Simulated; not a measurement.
A bare Pt wire along [110], 19 atoms a period, stretched and compressed along its axis from its relaxed period of 2.696 Å, atoms relaxed at each length.

All values below come from PBE (plane waves to 420 eV, PAW). Mesh 1×1×22. No spin polarisation, so a magnetic state wasn't tested. Periodic along z alone, with about 11 Å of vacuum beside it. An idealised model, cut from the bulk lattice. Symmetry and one short period hold its shape; lower forms weren't sought. Values not marked SOC lack spin–orbit coupling. Buckling under compression is shut out by symmetry and the short period. Energies are free energies at a Fermi–Dirac width of 0.05 eV, from the unstrained cell.

```
strain (%)  energy (meV a period)  axial force (nN)
----------  ---------------------  ----------------
-3.0                         +347            -14.84
-1.5                          +80             -6.63
0.0                             0             -0.03
+1.5                          +70             +5.24
+3.0                         +254             +9.13
+6.0                         +840            +13.33
```

The slope of the force at zero strain is 400 nN.
